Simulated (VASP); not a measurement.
**AgCl: energy against strain**

AgCl (rock salt, Fm-3m, 20.115 Å³/atom and stress up to 0.18 GPa in the relaxed cell, cube axes along x, y and z) under an equal strain ε along x and y, with z held. PBEsol in VASP (plane waves, PAW), 480 eV, 10×10×10 Γ-centred mesh, Gaussian smearing 0.05 eV; ions are relaxed, or left where forces stay under 0.02 eV/Å, within the symmetry of each cell. Against the start cell, which lies near the measured one, the relaxed cell differs by -5.9 % in volume; the values below rest on it.

Here s stands for strain and y for E less E0.

| strain (%) | E less E0 (meV/atom) |
|---|---|
| -3.00 | ? |
| -1.50 | 4.74 |
| -1.00 | 2.26 |
| -0.50 | 0.70 |
| 0.00 | 0.00 |
| 0.50 | 0.09 |
| 1.00 | 0.91 |
| 1.50 | 2.42 |

Q: Using a parabola, estimate the missing y at s = -3.00 from the other rows, showing the fit.

A: Least squares gives y = -0.003 - 0.7336·s + 1.5919·s². Residuals (row less fit): 0.061, -0.062, -0.062, 0.003, 0.062, 0.055, -0.058; standard error 0.074 (degrees of freedom: 4). Twice the quadratic coefficient over the volume, 2 × 1.5919 meV × 10⁴ × 0.1602 / 20.115 Å³, is the elastic constants 2(C11 + C12) = 254 ± 5 GPa (± standard error of the fit, which holds the terms cut off). At the withheld row, y = -0.003 - 0.7336 × (-3.0) + 1.5919 × (-3.0)² = 16.525 meV/atom. The calculation gives 18.31 meV/atom, 1.785 meV/atom above the prediction (9.7 % of the range of y in the table). The row lies outside the fitted rows, so this is an extrapolation. From the scatter of the fitted rows alone, a prediction at this place has a standard error of 0.281 meV/atom, so the miss is 6.4 times that.

A polynomial of degree 3 through the 12 other runs of the series gives 18.23 there, so most of the miss is curvature that the fit leaves out. Rows are the converged runs of the series near zero and its far end, less any whose ions stayed unrelaxed beside relaxed ones; series whose fitted rows scatter by over a few per cent of the range, as at a crossing or softening among them, aren't shown in this form. Most that stay on the fit to the last digits aren't either.
